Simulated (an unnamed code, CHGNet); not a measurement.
## Equilibrium lattice constant a of CsH (Pm-3m, No. 221; start mp-632319; another space group than a measured phase of this formula) at several levels of theory

No measured value is used here.

```tsv
level (code)	value (Å)
CHGNet 0.3.0 (CHGNet)	3.844
LDA (unnamed code)	3.638
PBE (unnamed code)	3.854
PBE-D4 (unnamed code)	3.766
r²SCAN (unnamed code)	…
r²SCAN-D4 (unnamed code)	3.780
HSE06 (unnamed code)	…
```

Some entries are withheld; supply them.


- r²SCAN (unnamed code), value (Å): 3.816
- HSE06 (unnamed code), value (Å): 3.832

CHGNet 0.3.0, LDA, PBE, PBE-D4, r²SCAN, r²SCAN-D4, HSE06: the relaxation could not lower the start's symmetry, so the cell can be a saddle point above a distorted one. K meshes differ between the levels. The unnamed code's density-functional and Hartree–Fock values are scalar-relativistic unless marked +SOC, with PAW data made under PBE.

Machine-learned potentials (CHGNet 0.3.0) are trained on DFT data, which may include these solids.

A start named mp-… is a Materials Project structure, which can be a computed phase never made.
